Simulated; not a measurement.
Start of a relaxation of ZrS2 on ZrS2 on ZrS2 on ZrS2 on ZrS2 (ZrS2 octahedral (1T); facing atoms over hollows or bridges):

```yaml
crystal:
  lattice:
    - [3.64892, 0.00000, 0.00000]
    - [-1.82446, 3.16006, 0.00000]
    - [0.00000, 0.00000, 44.90000]
  atoms:
    - { symbol: S, position: [0.66667, 0.33333, 0.20045] }
    - { symbol: Zr, position: [0.00000, 0.00000, 0.23274] }
    - { symbol: S, position: [0.33333, 0.66667, 0.26503] }
    - { symbol: S, position: [0.00000, 0.00000, 0.33408] }
    - { symbol: Zr, position: [0.33333, 0.66667, 0.36637] }
    - { symbol: S, position: [0.66667, 0.33333, 0.39866] }
    - { symbol: S, position: [0.33333, 0.66667, 0.46771] }
    - { symbol: Zr, position: [0.66667, 0.33333, 0.50000] }
    - { symbol: S, position: [0.00000, 0.00000, 0.53229] }
    - { symbol: S, position: [0.66667, 0.33333, 0.60134] }
    - { symbol: Zr, position: [0.00000, 0.00000, 0.63363] }
    - { symbol: S, position: [0.33333, 0.66667, 0.66592] }
    - { symbol: S, position: [0.00000, 0.00000, 0.73497] }
    - { symbol: Zr, position: [0.33333, 0.66667, 0.76726] }
    - { symbol: S, position: [0.66667, 0.33333, 0.79955] }
```

Level of theory: PBE+D3(BJ) (plane waves to 420 eV, PAW). Spin–orbit coupling is left out. Its k-point mesh 9×9×1, Fermi–Dirac width 0.01 eV. A dipole correction is on.

Held fixed: the whole cell; free forces relaxed under 0.012 eV/Å.

Problem. What does it relax into, and how much energy is released?

Solution. The energy falls by 0.017 eV, and the end has space group P-3m1, which the start had and the run cannot lower; the largest move of an atom within the cell is 0.268 Å (S13).

```yaml
crystal:
  lattice:
    - [3.64892, 0.00000, 0.00000]
    - [-1.82446, 3.16006, 0.00000]
    - [0.00000, 0.00000, 44.90000]
  atoms:
    - { symbol: S, position: [0.66667, 0.33333, 0.20617] }
    - { symbol: Zr, position: [0.00000, 0.00000, 0.23864] }
    - { symbol: S, position: [0.33333, 0.66667, 0.27101] }
    - { symbol: S, position: [0.00000, 0.00000, 0.33714] }
    - { symbol: Zr, position: [0.33333, 0.66667, 0.36948] }
    - { symbol: S, position: [0.66667, 0.33333, 0.40183] }
    - { symbol: S, position: [0.33333, 0.66667, 0.46765] }
    - { symbol: Zr, position: [0.66667, 0.33333, 0.50000] }
    - { symbol: S, position: [0.00000, 0.00000, 0.53234] }
    - { symbol: S, position: [0.66667, 0.33333, 0.59817] }
    - { symbol: Zr, position: [0.00000, 0.00000, 0.63052] }
    - { symbol: S, position: [0.33333, 0.66667, 0.66286] }
    - { symbol: S, position: [0.00000, 0.00000, 0.72899] }
    - { symbol: Zr, position: [0.33333, 0.66667, 0.76136] }
    - { symbol: S, position: [0.66667, 0.33333, 0.79383] }
```
